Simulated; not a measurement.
The reference is Au in the fcc (Cu type) structure (space group Fm-3m, No. 225; a = 4.158 Å; relaxed with 0.1 eV smearing). Axes: x, y, z lie along the cube axes.

All numbers come from PBE (PAW, no SOC).

For the base:

The shortest interatomic distance comes out as 2.940 Å. The pressure is 0.0 GPa.

One thing is altered: biaxial strain −0.42 %, plane normal [111], relaxed out of plane (Cartesian); in-plane vectors clamped, the third vector and the atoms free.

### Question
What does the calculation give for the shortest interatomic distance and pressure after the change?

### Answer
The shortest interatomic distance drops by 0.012 Å, from 2.940 Å to 2.928 Å; the pressure (mean of the normal stresses, compression positive) goes from zero to 0.3 GPa.

Stability against distortions was not tested.
